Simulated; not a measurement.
The parent structure is ZnO in the wurtzite structure (space group P6_3mc, No. 186; a = 3.2298 Å, c = 5.2148 Å).

Levels (PAW): PBEsol (420 eV, without spin-orbit coupling); r2SCAN (500 eV, without spin-orbit coupling); HSE06 (420 eV, without spin-orbit coupling).

One geometry, relaxed with PBEsol, under each level:

```tsv
level	band gap	lowest conduction level above the VBM at special points	electron mass	pressure
PBEsol	0.70 eV	Γ 0.70 eV; A 3.39 eV; L 5.60 eV; M 5.74 eV	0.13 mₑ (at Γ)	0.01 GPa
r2SCAN	1.24 eV	Γ 1.24 eV; A 3.94 eV; L 6.27 eV; M 6.45 eV	0.19 mₑ (at Γ)	0.41 GPa
HSE06	2.53 eV	Γ 2.53 eV; A 5.29 eV; L 7.57 eV	–	–
```

Single points use the geometry relaxed with PBEsol. Their cutoffs differ, which shifts pressures a little. Effective masses come from finite differences of ±0.01 Å⁻¹. No phonon test of stability was made.
